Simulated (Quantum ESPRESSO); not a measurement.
Input and output of a self-consistent single point for Yb (Fm-3m, 1 atom in the cell) (Quantum ESPRESSO).

Method of the run: LDA (PZ), SSSP 1.1.2 efficiency (PBE) pseudopotentials (plane waves; Quantum ESPRESSO).

```
Yb
1.0
   -2.73825     0.00000     2.73825
    0.00000     2.73825     2.73825
   -2.73825     2.73825     0.00000
Yb
1
Direct
  0.00000   0.00000   0.00000
```

Reference input (self-consistent single point, DFT, PBE, plane waves, SSSP 1.1.2 efficiency (PBE) pseudopotentials): ecutwfc = 50 Ry; ecutrho = 400 Ry; occupations = smearing; smearing = fermi-dirac; degauss = 0.0073499 Ry; potentials = {Yb: Yb.GGA-PBE-paw-v1.0.UPF}; K_POINTS = automatic 8 8 8 0 0 0; conv_thr = 1e-10 Ry; mixing_beta = 0.3. This run's input differs from it in these lines:

```diff
@@ -18,2 +18,3 @@
   degauss = 0.0073499,
+  input_dft = 'pz',
 /
```

The program printed (abridged):

```
     Self-consistent Calculation

     iteration #  1     ecut=    50.00 Ry     beta= 0.30

     total energy              =    -993.85274463 Ry
     estimated scf accuracy    <       0.32847351 Ry

     iteration #  2     ecut=    50.00 Ry     beta= 0.30

     total energy              =    -993.53417213 Ry
     estimated scf accuracy    <       2.08093746 Ry

     iteration #  3     ecut=    50.00 Ry     beta= 0.30

     total energy              =    -994.01383118 Ry
     estimated scf accuracy    <       0.15274624 Ry

   [... 25 blocks of this kind left out ...]

     iteration # 29     ecut=    50.00 Ry     beta= 0.30

     total energy              =    -994.00757517 Ry
     estimated scf accuracy    <          1.1E-10 Ry

     iteration # 30     ecut=    50.00 Ry     beta= 0.30
     End of self-consistent calculation

     the Fermi energy is     9.3958 ev

!    total energy              =    -994.00757517 Ry
     estimated scf accuracy    <          9.1E-11 Ry
     smearing contrib. (-TS)   =      -0.00735784 Ry
     internal energy E=F+TS    =    -994.00021733 Ry

     convergence has been achieved in  30 iterations

     Forces acting on atoms (cartesian axes, Ry/au):

     atom    1 type  1   force =     0.00000000    0.00000000    0.00000000

     Total force =     0.000000     Total SCF correction =     0.000000

          total   stress  (Ry/bohr**3)                   (kbar)     P=      -52.94
  -0.00035991  -0.00000000   0.00000000          -52.94       -0.00        0.00
  -0.00000000  -0.00035991   0.00000000           -0.00      -52.94        0.00
   0.00000000   0.00000000  -0.00035991            0.00        0.00      -52.94

   JOB DONE.
```

The run converged in 30 iterations. Against the reference run the pressure goes from -2.71 to -5.29 GPa.

The starting cell comes from a database of computed structures (which also holds hypothetical and non-ambient phases and stackings), without a prior relaxation at this level. Its lattice was rescaled by a random factor within 2.5 % of one. Spin polarisation is off. The pressure of about -5 GPa is too large a tension for so soft a metal to be read as the cell's distance from equilibrium: the 4f shell is in the valence, the stress was not converged with the cutoff, and the potential was made for PBE, not LDA. The change in pressure between the two functionals is therefore also only rough.

Cost on one core of a shared machine: roughly 90 s.
